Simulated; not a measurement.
Take WSe₂ in the 2H-MoS2 type structure (space group P6_3/mmc, No. 194; a = 3.279 Å, c = 12.786 Å; layered, stacked along the Cartesian z axis) as the base.

(Cell as relaxed with PBE-D3(BJ).)

Levels (PAW): PBE-D3(BJ) (420 eV, without spin-orbit coupling); r2SCAN+rVV10 (500 eV, no spin-orbit coupling).

Each level relaxes its own structure.

```json
[
 {"base": "volume per atom", "PBE-D3(BJ)": "19.84 Å³", "r2SCAN+rVV10": "20.67 Å³"},
 {"base": "lattice parameter a", "PBE-D3(BJ)": "3.279 Å", "r2SCAN+rVV10": "3.300 Å"},
 {"base": "band gap", "PBE-D3(BJ)": "0.87 eV", "r2SCAN+rVV10": "1.12 eV"}
]
```

The change: cell and atoms relaxed at a pressure of 30 GPa.

| quantity | PBE-D3(BJ) | r2SCAN+rVV10 |
|---|---|---|
| band gap | zero | (withheld) |
| c/a ratio | 3.754 | (withheld) |
| volume per atom | 15.61 Å³ | (withheld) |

Task: Predict the r2SCAN+rVV10 column.

Result: 
- band gap, r2SCAN+rVV10: 0.20 eV
- c/a ratio, r2SCAN+rVV10: 3.744
- volume per atom, r2SCAN+rVV10: 16.00 Å³

They disagree on the band gap; PBE-D3(BJ)'s c/a ratio lies 0.010 above r2SCAN+rVV10's; PBE-D3(BJ)'s volume per atom lies 0.39 Å³ below r2SCAN+rVV10's (2.5 %). Neither level is exact; r2SCAN+rVV10 is the comparison here, not a measurement.

A case with no gap was solved on a k-mesh chosen for an insulator, which is coarse for it. Spin-orbit coupling, missing from the scalar runs, can matter with W. Load acts through the strain it causes; cell and atoms are relaxed under it. Stability against distortions was not tested. No other phases were tried under pressure. All final runs are without spin polarisation. A zero or small gap of WSe2 under pressure 30 GPa can be the functional's error rather than a property of the material.
